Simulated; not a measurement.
## Cl on the 1x1 (0001) surface of hcp Y, one in a 1x1 cell, started at the site 'bridge Y-Y (span 3.7 Å)'

Method: PBE (plane waves to 420 eV, PAW).

Slab: 5 atoms, 8.4 Å thick at the start under the adsorbate (thin: gaps and levels are the slab's own); k 10x10x1, smearing 0.1 eV, dipole-corrected; 2 atoms held, the rest relaxed; symmetry of the start imposed; no spin, no spin-orbit, no U, no dispersion correction. At the end it is bonded to 3 Y. In PBE it is, or lies within 0.03 eV of, the lowest of the starts that converged.

The adsorption energy against ½ Cl2(g) comes out as -3.74 eV and the work function of the top face comes out as 4.61 eV. The change of the work function is 1.26 eV and the change of the step from the bottom to the top vacuum level, against the clean slab is 1.27 eV. The energy released by relaxation is 0.89 eV and the height of the binding atom over the mean of the host atoms within 0.3 Å of the top one is 1.783 Å. The shortest distance from the binding atom to each of the top three Y layers, from the top down, is 2.76 Å (three Y atoms), 5.09 Å and 7.81 Å and the largest move of a host atom is 0.07 Å. The caution comes out as the clean host was not checked against rearrangement in a larger or rattled cell. The note is in the relaxation the adsorbate left its starting site by 1.1 Å. The cost comes out as around 110 core-seconds (rough).

A negative adsorption energy means that the adsorbate is more stable on the surface than in its reference.
